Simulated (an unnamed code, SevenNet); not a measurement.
For GaSe (R3m, No. 160; start mp-11342; the layered γ polytype), the machine-learned potential SevenNet-l3i5 (trained on PBE and PBE+U data) gives:

lattice constant a: 3.820 Å
c axis length: 26.087 Å

Question: What does PBEsol (unnamed code, plane waves, PAW) give for the same quantities?

Answer: 
- lattice constant a: 3.747 Å (decreases by 1.9 %)
- lattice parameter c: 24.519 Å (shrinks by 6.0 %)

Changes are worked out from the printed values.

Unless a cell is named, each level is at its own relaxed cell (SevenNet-l3i5 27.47, PBEsol 24.85 Å³/atom).

Caveats: neither level has a dispersion correction, and the c axis depends on the weakly bound gaps between layers. The relaxation could not lower the start's symmetry, so the cell can be a saddle point above a distorted one (SevenNet-l3i5, PBEsol). The unnamed code's density-functional and Hartree–Fock values are scalar-relativistic unless marked +SOC, with PAW data made under PBE.
